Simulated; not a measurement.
# AlB2-type AlB2: Voigt–Reuss–Hill bulk modulus by level of theory

No measured value is used here.

```csv
level (code),value (GPa),cell (Å³/atom)
LDA,198,8.25
PBE,184,8.59
PBE-D3(BJ),…,8.32
r²SCAN,193,8.46
```

Question: Fill in the missing entries.

Answer: 
- PBE-D3(BJ), value (GPa): 195

PBE-D3(BJ): the dispersion coefficients are held fixed in the derivatives. Each level is taken at its own relaxed cell. Cutoffs differ between the levels. The program's density-functional and Hartree–Fock values are scalar-relativistic unless marked +SOC, with PAW data made under PBE.
